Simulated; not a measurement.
This concerns the reaction energy. Reaction: FeC16 (C2/m) → 10 C (graphite) + FeC6 (P6/mmm). A negative value means that the right-hand side lies lower.

C (graphite, P6₃/mmc), 4 atoms in the cell, k-point mesh 18×18×6 on the run's own vectors. Conventional cell: a = b = 2.4650 Å, c = 6.7419 Å, α = β = 90.00°, γ = 120.00°.

FeC6 (P6/mmm), 7 atoms in the cell; this is a structure built by hand that this text hasn't matched to a measured one; spin state with PBE: net moment 2.0 μB a cell, k-point mesh 10×10×10 on the run's own vectors.
```xyz
7
Lattice="3.4217 0.0000 0.0000 0.0000 3.7561 2.1686 0.0000 -3.7561 2.1686" Properties=species:S:1:pos:R:3 pbc="T T T"
C      0.0000     0.0000     4.3503
C      0.0000    -1.2540     3.6263
C      0.0000    -1.2540     2.1784
C      0.0000    -2.5022     1.4577
C      0.0000     1.2540     2.1784
C      0.0000     0.0000     1.4544
Fe     1.7109     0.0000     2.9024
```

FeC16 (C2/m), 17 atoms in the cell; this is a structure built by hand that this text hasn't matched to a measured one; spin state with PBE: no moments, k-point mesh 8×8×5 on the run's own vectors.
```
FeC16
1.0
   -4.29132     2.47751    -0.00265
   -4.29132    -2.47751    -0.00265
   -1.42604     0.00000     6.67368
C Fe
16 1
Direct
  0.99683   0.99683   0.01600
  0.16283   0.16283   0.01614
  0.91509   0.91509   0.50948
  0.08117   0.08117   0.50913
  0.99686   0.49493   0.01590
  0.16413   0.66224   0.01594
  0.91507   0.41317   0.50953
  0.08238   0.58045   0.50957
  0.49493   0.99686   0.01590
  0.66224   0.16413   0.01594
  0.41317   0.91507   0.50953
  0.58045   0.08238   0.50957
  0.49613   0.49613   0.01633
  0.66222   0.66222   0.01599
  0.41447   0.41447   0.50932
  0.58048   0.58048   0.50947
  0.78865   0.78865   0.26273
```

Plane-wave PAW calculations with the program, its default PAW set, cutoff 420 eV, 500 eV for r2SCAN. The structures are at rest with PBE+D3(BJ); other levels are single points on them. Neutral cells; Fermi-Dirac smearing of at most 0.05 eV in the solids, energies taken to zero width. The lattices are those relaxed with PBE+D3(BJ), so at other levels the solids can be strained, which adds to the spread. Larger cells are relaxed on a coarser mesh till forces fall under 0.03 eV/Å, which some starts already meet. A dispersion term (D3(BJ), or D4 for r2SCAN) was computed beside these levels and is taken off wherever the name lacks it. Static lattices, no vibrational contributions. No structure search was made; lower ones may exist. No search over spin orders was made beyond those shown. Where moments are parallel, another order may lie lower. FeC16 is taken in a state without moments; a magnetic state of it may lie lower, above all with r2SCAN, and would raise the reaction energy.

**Question.** Predict the value from r2SCAN+D4.

**Answer.** -0.35 eV, for FeC16 (C2/m) → 10 C (graphite) + FeC6 (P6/mmm).

**Question.** How does the value move with the functional?

**Answer.** 
```
Functional  value (eV)  less r2SCAN+D4
----------  ----------  --------------
PBE               0.17            0.52
PBE+D3(BJ)       -0.03            0.32
```

The levels shown span 0.52 eV, from r2SCAN+D4 (-0.35) to PBE (0.17). They disagree on the sign.
